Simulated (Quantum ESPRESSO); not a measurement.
Band structure of Lu (P-1, 2 atoms in the cell).

```
Lu
1.0
    3.51805     0.00000     0.00000
   -1.75903     3.04672     0.00000
    0.00000     0.00000     5.44608
Lu
2
Direct
  0.33208   0.66023   0.24860
  0.66792   0.33977   0.75140
```

Computed with PBE, PSlibrary PAW (PBE) pseudopotentials (plane waves; Quantum ESPRESSO).

Settings: ecutwfc = 50 Ry; ecutrho = 400 Ry; occupations = smearing; smearing = gauss; degauss = 0.0073499 Ry; potentials = {Lu: Lu.pbe-spdn-kjpaw_psl.1.0.0.UPF}; K_POINTS = automatic 9 9 5 0 0 0; nbnd = 17; conv_thr = 1e-10 Ry; mixing_beta = 0.7.

The starting cell comes from a database of computed structures (which also holds hypothetical and non-ambient phases and stackings), without a prior relaxation at this level. Its atoms were displaced at random from the sites of space group no. 194. Spin-orbit coupling is off.

Levels in eV from the Fermi level, bands 7 to 14:
```tsv
point	7	8	9	10	11	12	13	14
Γ	-26.51	-26.48	-6.02	-2.36	0.69	2.17	2.21	2.68
M	-26.63	-26.56	-2.36	-1.39	-0.80	-0.39	1.61	1.85
K	-26.70	-26.69	-1.02	-1.01	-0.67	-0.64	1.27	1.35
A	-26.56	-26.56	-4.35	-4.32	1.19	1.29	2.08	2.08
L	-26.61	-26.61	-2.09	-2.09	0.11	0.12	1.31	1.35
H	-26.57	-26.57	-0.62	-0.62	-0.49	-0.46	0.35	0.35
```

Bands cross the Fermi level along this path, so the cell is metallic at this level.
